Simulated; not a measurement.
## AlCl3 adsorbed on different surfaces

Calculation: PBE-D3(BJ) (plane waves to 420 eV, PAW). Energies are static, against the free molecule and the relaxed surface, one molecule a surface cell, each from one prepared geometry; negative means bound. Cells are small and meshes coarse, so shifts of a tenth of an eV are possible. Spin was allowed only where an open shell was expected (on metallic slabs mostly not); no spin-orbit coupling or Hubbard U.

```csv
surface,adsorption energy (eV),of which D3 dispersion (eV)
cubic HfO2(111) with two OH and two H,-1.94,-0.64
beta-cristobalite SiO2(100) with geminal silanols,-1.81,-0.48
beta-cristobalite SiO2(111) with single silanols,-1.62,-0.44
"alpha-Al2O3(0001), fully hydroxylated",-1.48,-0.66
```

Problem. By what factor does the residence time at 473 K on the strongest binder exceed that on the weakest, for equal prefactors?

Solution. Residence times go as exp(-E_ads / kT) with kT = 0.0408 eV, so the ratio is exp((1.94 - 1.48) / 0.0408) = about 10^4.9, for cubic HfO2(111) with two OH and two H over alpha-Al2O3(0001), fully hydroxylated.

Here AlCl3 is the monomer. The cubic phase is not the stable one at low temperature (that is monoclinic); the slab is cut from it, its cell and bottom layer are held, and the free layers may rumple. The cristobalite slab is an idealised model of a hydroxylated silica surface, not a relaxed bulk phase.
